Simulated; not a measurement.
The slab is Si(111) 1x1 surface, 6 top atoms, 3 bilayers, bottom bilayer H-capped and fixed, every top atom capped by H; cell 11.5 x 6.6 Å; about 7 Å thick over the host's atoms, 18 atoms held. Calculation: PBE-D3(BJ) (plane waves to 420 eV, PAW). k mesh 1 x 2 x 1. Some slab states were started with spin and the others were run without it. Slab thickness, cell and mesh are as stated and are not converged limits. No zero-point or entropy terms are included. Each state was relaxed from one prepared geometry.

One F a cell is brought to Si(111):H. It bonds to a surface Si that keeps its H, and one of that atom's three Si–Si back bonds breaks. Relaxed result near the F atom (the Si atom of the broken bond is not listed):

```
atom    x (Å)   y (Å)   z (Å)
------  -----  ------  ------
Si(18)  5.745   1.139   8.797
H(31)   5.733   3.461  10.992
Si(32)  7.670   0.511   9.981
Si(34)  9.594   1.143   8.798
H(46)   7.675  -0.815  10.690
H(47)   9.601   3.462  10.994
F(a0)   7.663   1.546  11.264
```

Question: What is the adsorption energy against the free F and the slab before, and how much of it is dispersion?

Answer: -3.45 eV (negative: bound); the D3 term gives -0.12 eV of it, the free F being spin-polarised. Bonds to the surface: Si(32)-F(a0) 1.65 Å.
